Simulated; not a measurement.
Same-sublattice hop of Cu vacancy in ZnCu (Pm-3m), neutral cell

Defect: Cu vacancy in ZnCu (Pm-3m), neutral cell. Level of theory: PBE, PAW (plane waves to 420 eV).

54-site cell at the relaxed PBE lattice, a 2×2×2 k-point mesh shifted by half a step, smearing 0.10 eV, spin-restricted, no finite-size correction. No zero-point or tunnelling terms. Forms of the defect that were not tried may lie lower. Only the hop within the Cu sublattice has a barrier here: with a neighbouring Zn atom moved into the vacancy, the cell relaxed back to the plain Cu vacancy. Longer sequences of nearest-neighbour jumps were not run.

Barriers: single points on a 3×3×3 k-point mesh shifted by half a step at the bands' geometries (they differ from the bands' own by up to 0.07 eV, and are uncertain by about as much).

```json
[
 {"Route": "one Cu atom jumps into the vacancy from a nearby Cu site", "Start site over the lowest site run (eV)": "0.00", "Hop (Å)": "3.11", "Forward barrier (eV)": "1.07", "Backward barrier (eV)": "1.07", "Neighbours at the start": "Cu at 2.82, 2 Cu at 2.92, 2 Cu at 2.94; 4 Zn at 2.55, 4 Zn at 2.57 Å", "Neighbours at the saddle": "4 Zn at 2.40 to 2.41 Å", "Saddle order": "not checked, on a symmetry element", "Forward, on the band's own sampling (eV)": "1.14"}
]
```

Paths come from nudged elastic bands with a climbing image.  A band can be held on a symmetry element, so unchecked saddle points there may be too high.
